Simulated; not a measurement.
**K2S: biaxial strain +0.83 %, plane normal [111], relaxed out of plane**

Consider K2S in the anti-fluorite structure (space group Fm-3m, No. 225; a = 7.462 Å). Axes: x, y, z lie along the cube axes.

The change: biaxial strain +0.83 %, plane normal [111], relaxed out of plane (Cartesian); in-plane vectors clamped, the third vector and the atoms free.

Level of theory: plane-wave PAW DFT at the PBE level (unnamed code 420 eV), spin-orbit coupling left out. Settings: 8×8×8 k-points, 0.05 eV Fermi–Dirac smearing.

| quantity | base | changed | shift |
|---|---|---|---|
| volume per atom | 34.62 Å³ | 34.97 Å³ | +0.35 Å³ |
| space group | Fm-3m (No. 225) | R-3m (No. 166) | – |
| shortest interatomic distance | 3.231 Å | 3.219 Å | -0.012 Å |
| energy relative to the base (free energy F) | 0 meV/atom | +0.4 meV/atom | +0.4 meV/atom |
| pressure (mean of the normal stresses, compression positive) | 0.01 GPa | -0.17 GPa | -0.18 GPa |
| band gap | 2.32 eV | 2.29 eV | -0.03 eV |
| gap character | – | indirect, F → Γ | – |
| smallest direct gap | 2.50 eV | 2.45 eV | -0.05 eV |
| electron mass | 0.36 mₑ (at Γ) | 0.36 mₑ (at Γ) | – |
| out-of-plane strain | – | -0.66 % | – |
| ratio −ε⊥/ε∥ | – | 0.79 | – |
| mean in-plane stress (compression positive) | – | -0.3 GPa | – |

Cost of the whole job for the changed cell (relaxation, final SCF and bands): around 40 core-seconds (rough).

Masses are band curvatures over ±0.01 Å⁻¹ around the edge. No phonon test of stability was made. Labels are those of the standard path for the cell's own space group.
